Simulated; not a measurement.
Starting structure for the (211) surface of 3C silicon carbide in its 1x1 cell (cut with top plane C + Si, bottom plane C + Si), relaxed from an ideal cut (the real face may reconstruct), with unlike faces, outermost plane spacing 0.89 Å in the ideal cut, from a spin-polarised start.

```xyz
26
Lattice="3.0971 0.0000 0.0000 0.0000 7.5864 0.0000 0.0000 0.0000 27.0000" Properties=species:S:1:pos:R:3 pbc="T T T"
C      1.5486     4.4254     8.1356
Si     1.5486     2.5288     8.1356
C      0.0000     6.9542     9.0297
Si     0.0000     5.0576     9.0297
C      1.5486     1.8966     9.9237
Si     1.5486     0.0000     9.9237
C      0.0000     4.4254    10.8178
Si     0.0000     2.5288    10.8178
C      1.5486     6.9542    11.7119
Si     1.5486     5.0576    11.7119
C      0.0000     1.8966    12.6059
Si     0.0000     0.0000    12.6059
C      1.5486     4.4254    13.5000
Si     1.5486     2.5288    13.5000
C      0.0000     6.9542    14.3941
Si     0.0000     5.0576    14.3941
C      1.5486     1.8966    15.2881
Si     1.5486     0.0000    15.2881
C      0.0000     4.4254    16.1822
Si     0.0000     2.5288    16.1822
C      1.5486     6.9542    17.0763
Si     1.5486     5.0576    17.0763
C      0.0000     1.8966    17.9703
Si     0.0000     0.0000    17.9703
C      1.5486     4.4254    18.8644
Si     1.5486     2.5288    18.8644
```

The numbers are results of PBE (plane waves to 420 eV, PAW), not measurements.

Model: 26-atom slab, C13Si13, 10.7 Å thick at the start, 8x4x1 mesh, Fermi-Dirac 0.025 eV, dipole correction, all atoms relaxed; start symmetry kept, larger cells not searched; spin-polarised from one start with parallel moments (other orders not tried), no spin-orbit, no U.

### Question
Which atoms move most when this structure relaxes, how far, and what energy is gained?

### Answer
the energy falls by 1.27 eV. The run ends with a moment of 2.4 μB a cell, a value that depends on the mesh. Moves over a fifth of the largest (Å, atoms counted from 1):

```csv
atom,Δx,Δy,Δz
Si26,0.00,0.18,-0.26
C1,0.00,-0.10,0.18
C3,0.00,-0.06,0.16
C23,0.00,-0.08,0.12
Si24,0.00,-0.04,-0.10
Si4,0.00,0.00,-0.06
```

Path of the relaxation:

```json
[
 {"step": "1", "E − E_final (eV)": "1.271"},
 {"step": "2", "E − E_final (eV)": "0.490"},
 {"step": "3", "E − E_final (eV)": "0.092"},
 {"step": "4", "E − E_final (eV)": "0.017"},
 {"step": "6", "E − E_final (eV)": "0.001"},
 {"step": "7", "E − E_final (eV)": "0.000"},
 {"step": "8", "E − E_final (eV)": "0.000"},
 {"step": "9", "E − E_final (eV)": "0.000"}
]
```
